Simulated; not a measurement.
Start from WSe₂ (space group P6_3/mmc, No. 194; a = 3.230 Å, c = 12.411 Å; layered, stacked along the Cartesian z axis).

Method: DFT with PBEsol-D3(BJ), PAW potentials and a 420 eV plane-wave cutoff, spin-orbit coupling left out.

For the base:

The smallest direct gap is 1.65 eV and the valence-band top at Γ is 0.00, -0.78, -1.48 eV.

Now apply this change: an isotropic linear strain of +2.40 %, atoms relaxed at fixed cell.

Problem. Estimate the effect on the smallest direct gap.

Solution. The smallest direct gap decreases by 0.23 eV, from 1.65 eV to 1.42 eV.

Problem. What does the calculation give for the valence-band top at Γ after the change?

Solution. The valence-band top at Γ (three highest levels, from the VBM) goes from 0.00, -0.78, -1.48 eV to 0.00, -0.91, -1.15 eV.

Problem. Estimate the effect on the energy relative to the base.

Solution. The energy goes up by 22 meV/atom.

Problem. What is the mean deformation potential ΔEg/Δln V of the fundamental gap, which is indirect here?

Solution. The mean deformation potential ΔEg/Δln V of the indirect gap comes out as +2.2 eV: this gap widens from 0.67 eV to 0.83 eV, while the smallest direct gap narrows.

With W present, leaving out spin-orbit coupling can change the band edges. Whether these cells are dynamically stable was not tested.
